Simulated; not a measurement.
Terminations of the (115) surface of silicon, measured from the surface '2 pairs of surface atoms bonded, B on one of 6 surface atoms (three bonds, no cap there), Cl on every dangling bond elsewhere'. Atoms come from or go to: B: alpha boron, C: graphite, Cl: ½ Cl2(g), Ge: germanium, H: ½ H2(g), O: ½ O2(g), Si: silicon. ΔE is the energy of forming the row's surface from that one (negative: more stable at these reservoirs); the vacuum level's shift is aligned on the shared bottom. No zero-point or thermal terms. These are constructed structures in small cells; real faces may alloy, dewet or reconstruct in larger ones, and not all known structures of the face are among them. Slabs of about 16 Å, Fermi-Dirac smearing of 0.025 eV. Bottom of the slabs: built like the top, H on every dangling bond, free. Relaxed from the named starts with such symmetry as they have, on meshes of like density; energies extrapolated to zero smearing; spin only where a row says so; no spin-orbit coupling, no U. Brackets mark spin-polarised runs, whose order is one that fits the cell. Where a second, spin-polarised start was run, the lower counts. A dash marks a value that is undefined for that row (no clear gap, or no work function of a gapped slab) or was not read reliably on its mesh.

These are PBE (plane waves to 420 eV, PAW) values and carry that method's errors.

```tsv
surface	atoms added per 1x1	ΔE per 1x1 (eV)	slab gap (eV)	shift of the vacuum level (eV)	work function (eV)
2 pairs of surface atoms bonded, H on 5 of 6 dangling bonds, none on a paired Si at depth 0.0 Å [spin, 1.0 μB a cell]	-0.5 B, -2.5 Cl, +2.5 H, +0.5 Si	___	0.61	-1.04	–
2 pairs of surface atoms bonded, Cl on both atoms of one pair (paired Si at depth 1.1 Å), H elsewhere	-0.5 B, -1.5 Cl, +2 H, +0.5 Si	1.45	1.18	-0.64	–
2 pairs of surface atoms bonded, one Cl, on a paired Si at depth 0.0 Å [spin, 1.0 μB a cell]	-0.5 B, -2 Cl, +0.5 Si	4.62	0.41	-0.42	–
2 pairs of surface atoms bonded, B on one of 6 atoms under the surface, H on every dangling bond [spin start, no net moment]	-2.5 Cl, +3 H	3.72	–	-0.72	5.31
2 pairs of surface atoms bonded, one H, on a one-bond Si at depth 0.8 Å [spin, 1.0 μB a cell]	-0.5 B, -2.5 Cl, +0.5 H, +0.5 Si	5.43	___	-0.83	–
2 pairs of surface atoms bonded, B on one of 6 surface atoms (three bonds, no cap there), Cl on every dangling bond elsewhere	none	0.00	0.85	0.00	–
2 pairs of surface atoms bonded, Ge on one of 6 atoms under the surface, H on every dangling bond	-0.5 B, -2.5 Cl, +0.5 Ge, +3 H	___	1.20	-1.07	–
2 pairs of surface atoms bonded, C on one of 6 surface atoms, Cl on every dangling bond	-0.5 B, +0.5 C, +0.5 Cl	-0.37	1.19	0.06	–
2 pairs of surface atoms bonded, OH on every dangling bond (like top atoms buckled by 0.5 Å)	-0.5 B, -2.5 Cl, +3 H, +3 O, +0.5 Si	-6.03	1.15	-1.09	–
2 pairs of surface atoms bonded, one H, on a paired Si at depth 0.0 Å [spin, 1.0 μB a cell]	-0.5 B, -2.5 Cl, +0.5 H, +0.5 Si	5.42	0.40	-0.77	–
2 pairs of surface atoms bonded, Cl on both atoms of one pair (paired Si at depth 1.1 Å) alone [spin start, no net moment]	-0.5 B, -1.5 Cl, +0.5 Si	3.12	0.79	-0.46	–
2 pairs of surface atoms bonded, Ge on all atoms bonded under the surface atoms, no caps	-0.5 B, -2.5 Cl, +3 Ge, -2.5 Si	5.76	0.51	-0.74	–
```

Question: Fill in the missing entries.

Answer: 
- 2 pairs of surface atoms bonded, H on 5 of 6 dangling bonds, none on a paired Si at depth 0.0 Å [spin, 1.0 μB a cell], ΔE per 1x1 (eV): 3.60
- 2 pairs of surface atoms bonded, one H, on a one-bond Si at depth 0.8 Å [spin, 1.0 μB a cell], slab gap (eV): 0.21
- 2 pairs of surface atoms bonded, Ge on one of 6 atoms under the surface, H on every dangling bond, ΔE per 1x1 (eV): 3.05
